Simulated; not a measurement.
Consider the following.

```xyz
2
Lattice="0.0189 2.6781 2.6144 2.6641 -0.0028 2.6362 2.6798 2.7155 -0.0185" Properties=species:S:1:pos:R:3 pbc="T T T"
Te     0.0000     0.0000     0.0000
Be     2.6814     2.6954     2.6160
```

No spin polarisation. The cell is held fixed as given.

Level of theory: Kohn–Sham DFT with the r2SCAN functional, run with PAW and 500 eV plane waves, no spin-orbit coupling. Settings: 15×15×15 k-points, 0.05 eV Fermi–Dirac smearing.

### Question
What space group does this fixed cell have?

### Answer
P-1 (No. 2).

### Question
What is the computed pressure (mean of the normal stresses, compression positive)?

### Answer
1.7 GPa.

The cells carry an imposed strain or load. Whether these cells are dynamically stable was not tested. All final runs are without spin polarisation. The cell was made from BeTe in the rock salt structure (space group Fm-3m, No. 225; a hypothetical phase, not in the database extracts checked) by this change: strain tensor (xx, yy, zz, yz, xz, xy) = (−0.84, +0.49, −1.88, −0.75, +0.06, +0.65) %.
